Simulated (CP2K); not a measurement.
# Input and output of a self-consistent single point for RuAl (Pm-3m, 2 atoms in the cell) (CP2K)

Method: CP2K with PBE, GPW, DZVP-MOLOPT-SR-GTH basis, GTH-PBE potentials (GTH_POTENTIALS).

Input as run:

```
&GLOBAL
  PROJECT scf
  RUN_TYPE ENERGY_FORCE
  PRINT_LEVEL MEDIUM
&END GLOBAL
&FORCE_EVAL
  METHOD Quickstep
  STRESS_TENSOR ANALYTICAL
  &DFT
    BASIS_SET_FILE_NAME BASIS_MOLOPT
    POTENTIAL_FILE_NAME GTH_POTENTIALS
    &QS
      METHOD GPW
      EPS_DEFAULT 1E-10
    &END QS
    &MGRID
      CUTOFF 500
      REL_CUTOFF 40
      NGRIDS 5
    &END MGRID
    &SCF
      SCF_GUESS ATOMIC
      EPS_SCF 1E-7
      MAX_SCF 100
      ADDED_MOS 4
      &DIAGONALIZATION
        ALGORITHM STANDARD
      &END DIAGONALIZATION
      &MIXING
        METHOD BROYDEN_MIXING
        ALPHA 0.2
        NBUFFER 10
        BETA 1.5
      &END MIXING
      &SMEAR ON
        METHOD GAUSSIAN
        SIGMA [eV] 0.272
      &END SMEAR
    &END SCF
    &KPOINTS
      SCHEME MONKHORST-PACK 9 9 9
    &END KPOINTS
    &XC
      &XC_FUNCTIONAL PBE
      &END XC_FUNCTIONAL
    &END XC
    &PRINT
      &MO
        EIGENVALUES T
        OCCUPATION_NUMBERS T
        NDIGITS 8
        FILENAME mo
        &EACH
          QS_SCF 0
        &END EACH
        ADD_LAST NUMERIC
      &END MO
      &MULLIKEN ON
      &END MULLIKEN
    &END PRINT
  &END DFT
  &SUBSYS
    &CELL
      A 2.99149500 0.00000000 0.00000000
      B 0.00000000 2.99149500 0.00000000
      C 0.00000000 0.00000000 2.99149500
      PERIODIC XYZ
    &END CELL
    &COORD
      SCALED
      Al       0.50000000     0.50000000     0.50000000
      Ru       0.00000000     0.00000000     0.00000000
    &END COORD
    &KIND Al
      BASIS_SET DZVP-MOLOPT-SR-GTH-q3
      POTENTIAL GTH-PBE-q3
    &END KIND
    &KIND Ru
      BASIS_SET DZVP-MOLOPT-SR-GTH-q16
      POTENTIAL GTH-PBE-q16
    &END KIND
  &END SUBSYS
  &PRINT
    &FORCES ON
    &END FORCES
    &STRESS_TENSOR ON
    &END STRESS_TENSOR
  &END PRINT
&END FORCE_EVAL
```

Output, abridged:

```
 GLOBAL| Method name                                                        CP2K
 GLOBAL| Project name                                                        scf
 GLOBAL| Run type                                                   ENERGY_FORCE

 CELL| Volume [angstrom^3]:                                            26.771015
 CELL| Vector a [angstrom]:       2.991     0.000     0.000   |a| =     2.991495
 CELL| Vector b [angstrom]:       0.000     2.991     0.000   |b| =     2.991495
 CELL| Vector c [angstrom]:       0.000     0.000     2.991   |c| =     2.991495
 CELL| Angle (b,c), alpha [degree]:                                    90.000000
 CELL| Angle (a,c), beta  [degree]:                                    90.000000
 CELL| Angle (a,b), gamma [degree]:                                    90.000000
 CELL| Numerically orthorhombic:                                             YES
 CELL| Periodicity                                                           XYZ

 DFT| Spin restricted Kohn-Sham (RKS) calculation                            RKS
 DFT| Multiplicity                                                             2
 DFT| Number of spin states                                                    1
 DFT| Charge                                                                   0
 DFT| XC density smoothing                                                  NONE
 DFT| XC derivatives                                                          PW

 QS| Method:                                                                 GPW
 QS| Density plane wave grid type                        NON-SPHERICAL FULLSPACE
 QS| Number of grid levels:                                                    5
 QS| Density cutoff [a.u.]:                                                250.0
 QS| Multi grid cutoff [a.u.]: 1) grid level                               250.0
   [... lines left out ...]
 BRILLOUIN| Wavefunction type                                            COMPLEX
 BRILLOUIN| List of Kpoints [2 Pi/Bohr]                                      365
 BRILLOUIN| Number           Weight            X              Y              Z
 BRILLOUIN|     1           0.00274       -0.44444       -0.44444       -0.44444
 BRILLOUIN|     2           0.00274       -0.44444       -0.44444       -0.33333
 BRILLOUIN|     3           0.00274       -0.44444       -0.44444       -0.22222
   [... 362 lines left out ...]
 *******************************************************************************

 Extrapolation method: initial_guess

 Re-scaling the density matrix to get the right number of electrons
                  # Electrons              Trace(P)               Scaling factor
                           19                19.000                        1.000

 Number of electrons:                                                         19
 Number of occupied orbitals:                                                 10
 Number of molecular orbitals:                                                14

 Number of orbital functions:                                                 39
 Number of independent orbital functions:                                     39
 SCF WAVEFUNCTION OPTIMIZATION

  Step     Update method      Time    Convergence         Total energy    Change
     1 NoMix/Diag. 0.20E+00      -     1.40542474       -97.4549267909 -9.75E+01
     2 Broy./Diag. 0.20E+00      -     0.03758235       -98.8418465918 -1.39E+00
     3 Broy./Diag. 0.20E+00      -     0.07978656       -97.9223184521  9.20E-01
     4 Broy./Diag. 0.20E+00      -     0.01319818       -96.8825730543  1.04E+00
     5 Broy./Diag. 0.20E+00      -     0.00661060       -96.9385827265 -5.60E-02
     6 Broy./Diag. 0.20E+00      -     0.00253953       -96.8540595392  8.45E-02
     7 Broy./Diag. 0.20E+00      -     0.00439350       -96.8622612064 -8.20E-03
   [... 4 lines left out ...]
    12 Broy./Diag. 0.20E+00      -     0.00000205       -96.8330841550  4.71E-05
    13 Broy./Diag. 0.20E+00      -     0.00000163       -96.8331126667 -2.85E-05
    14 Broy./Diag. 0.20E+00      -     0.00000027       -96.8331140265 -1.36E-06
    15 Broy./Diag. 0.20E+00      -     0.00000014       -96.8331149294 -9.03E-07
    16 Broy./Diag. 0.20E+00      -     0.00000002       -96.8331149435 -1.41E-08
  *** SCF run converged in    16 steps ***

  Electronic density on regular grids:        -18.9999999963        0.0000000037
  Core density on regular grids:               18.9999999985       -0.0000000015
  Total charge density on r-space grids:        0.0000000022
  Total charge density g-space grids:           0.0000000022

  Overlap energy of the core charge distribution:               0.00000000000029
  Self energy of the core charge distribution:               -173.58670210085620
  Core Hamiltonian energy:                                     40.63371413737922
  Hartree energy:                                              47.14889003789449
  Exchange-correlation energy:                                -11.02673546613895
  Smearing free energy correction:                             -0.00228155178540
  Fermi energy:                                                 0.47518195163339

  Total energy:                                               -96.83311494353697
  Total energy (extrapolated to sigma->0):                    -96.83197416764428

                     Mulliken Population Analysis

 #  Atom  Element  Kind  Atomic population                           Net charge
       1     Al       1          2.359067                              0.640933
       2     Ru       2         16.640933                             -0.640933
 # Total charge                             19.000000                 -0.000000

 ENERGY| Total FORCE_EVAL ( QS ) energy [hartree]            -96.833114866836127

 FORCES| Atomic forces [hartree/bohr]
 FORCES|   Atom     x               y               z               |f|
 FORCES|      1 -1.04825793E-10 -1.04876410E-10 -1.04942010E-10   1.81659940E-10
 FORCES|      2  9.83095933E-10  9.83139498E-10  9.83135115E-10   1.70281988E-09
 FORCES| Sum     8.78270140E-10  8.78263088E-10  8.78193104E-10
 FORCES| Total atomic force                                       1.52115996E-09

 STRESS| Analytical stress tensor [bar]
 STRESS|                        x                   y                   z
 STRESS|      x        2.52495119480E+04   1.79638944851E-03   1.79639101319E-03
 STRESS|      y        1.79638944851E-03   2.52489798716E+04   1.79639914292E-03
 STRESS|      z        1.79639101319E-03   1.79639914292E-03   2.52496288176E+04
 STRESS| 1/3 Trace                                             2.52493735457E+04
```

The run converged in 16 iterations.

The starting cell has typed, rounded lattice constants, without a prior relaxation at this level. Its lattice was rescaled by a random factor within 2.5 % of one. Spin polarisation is off. Values carry the incompleteness of an atom-centred basis.

Cost on one core of a shared machine: roughly 40 s.
